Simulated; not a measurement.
Partial pair distribution functions of a relaxed model of amorphous Si$_{24}$O$_{36}$N$_{8}$, broadened by 0.06 Å; density 2.30 g/cm³. The numbers are results of PBE, scalar-relativistic without spin-orbit coupling (plane waves to 420 eV, PAW), not measurements.

Preparation: random packing, a CHGNet melt and quench, and a DFT relaxation. O and N atoms were pushed apart under 1.9 Å during the dynamics, to hinder bonds among them. The hot cell started wider than the set density and was brought back towards it in steps. It is the lowest in DFT energy of 2 quenches. It is a model cell: composition and starting density were chosen by hand, and all elements were melted together. No dispersion term was used. A short ab initio anneal came between quench and relaxation. Its density started from a set value of 2.36 and ended at 2.30 g/cm³. The simulated quench (nominally 600 K/ps over its main leg) is rapid and tends to freeze in more defects than a deposited or slowly cooled glass has. Values belong to this one cell and scatter from quench to quench. Volume and shape were free in the relaxation.

| r (Å) | g Si-O | g Si-N | g Si-Si | g O-O |
|---|---|---|---|---|
| 1.35 | 0.00 | 0.00 | 0.00 | 0.00 |
| 1.45 | 0.23 | 0.06 | 0.00 | 0.00 |
| 1.55 | 6.32 | 1.69 | 0.00 | 0.00 |
| 1.65 | 14.31 | 5.92 | 0.00 | 0.00 |
| 1.75 | 3.29 | 13.13 | 0.00 | 0.00 |
| 1.85 | 0.39 | 7.14 | 0.00 | 0.00 |
| 1.95 | 0.02 | 1.48 | 0.00 | 0.00 |
| 2.05 | 0.00 | 0.69 | 0.00 | 0.00 |
| 2.15 | 0.00 | 0.05 | 0.00 | 0.00 |
| 2.25 | 0.00 | 0.00 | 0.00 | 0.00 |
| 2.35 | 0.00 | 0.00 | 0.07 | 0.10 |
| 2.45 | 0.01 | 0.00 | 0.44 | 1.07 |
| 2.55 | 0.09 | 0.00 | 0.40 | 3.93 |
| 2.65 | 0.12 | 0.00 | 0.61 | 5.22 |
| 2.75 | 0.11 | 0.00 | 1.16 | 4.17 |
| 2.85 | 0.17 | 0.00 | 2.85 | 1.60 |
| 2.95 | 0.27 | 0.06 | 3.65 | 0.46 |
| 3.05 | 0.77 | 0.38 | 3.28 | 0.43 |
| 3.15 | 1.03 | 0.61 | 2.97 | 0.38 |
| 3.25 | 1.11 | 0.81 | 1.74 | 0.54 |
| 3.35 | 0.95 | 1.43 | 0.47 | 0.54 |
| 3.45 | 1.20 | 0.99 | 0.44 | 0.44 |
| 3.55 | 1.09 | 1.71 | 0.35 | 0.45 |
| 3.65 | 0.95 | 1.24 | 0.29 | 0.49 |
| 3.75 | 0.87 | 1.47 | 0.22 | 0.42 |
| 3.85 | 1.33 | 1.60 | 0.32 | 0.50 |
| 3.95 | 1.68 | 1.54 | 0.52 | 0.61 |
| 4.05 | 1.75 | 1.02 | 0.57 | 0.65 |
| 4.15 | 1.67 | 1.50 | 0.55 | 0.84 |
| 4.25 | 1.41 | 1.62 | 0.41 | 0.93 |
| 4.35 | 1.12 | 2.00 | 0.41 | 1.21 |
| 4.45 | 0.92 | 1.36 | 0.35 | 0.99 |
| 4.55 | 0.74 | 0.93 | 0.95 | 1.23 |
| 4.65 | 0.60 | 0.73 | 1.18 | 1.30 |
| 4.75 | 0.58 | 0.82 | 1.14 | 1.48 |
| 4.85 | 0.69 | 0.38 | 1.72 | 1.54 |

Within 1.96 Å each Si has 3.04 O neighbours on average.
